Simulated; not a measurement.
Base system: Ti$_{3}$Al (space group P6_3/mmc, No. 194; a = 5.756 Å, c = 4.655 Å). Axes: x lies along a and z along c of the hexagonal cell.

(Cell as relaxed with PBE.)

Levels (PAW): PBE (420 eV, scalar-relativistic without spin-orbit coupling); r2SCAN (500 eV, no SOC).

Each level relaxes its own structure.

| base | PBE | r2SCAN |
|---|---|---|
| volume per atom | 16.69 Å³ | 16.56 Å³ |
| lattice parameter a | 5.756 Å | 5.747 Å |
| band gap | zero | zero |

Modification: uniaxial stress, 1 GPa tension along x; all other stress components relax to zero.

```csv
quantity,PBE,r2SCAN
shortest interatomic distance,2.828 Å,2.817 Å
energy relative to the base (free energy F),+0.4 meV/atom,+0.3 meV/atom
band gap,zero,zero
```

PBE's shortest interatomic distance lies 0.0118 Å above r2SCAN's (0.4 %); the two agree on the band gap. Neither level is exact; r2SCAN is the comparison here, not a measurement.

Load acts through the strain it causes; cell and atoms are relaxed under it. Beyond what the load breaks, stability against distortions was not tested. All final runs are without spin polarisation.
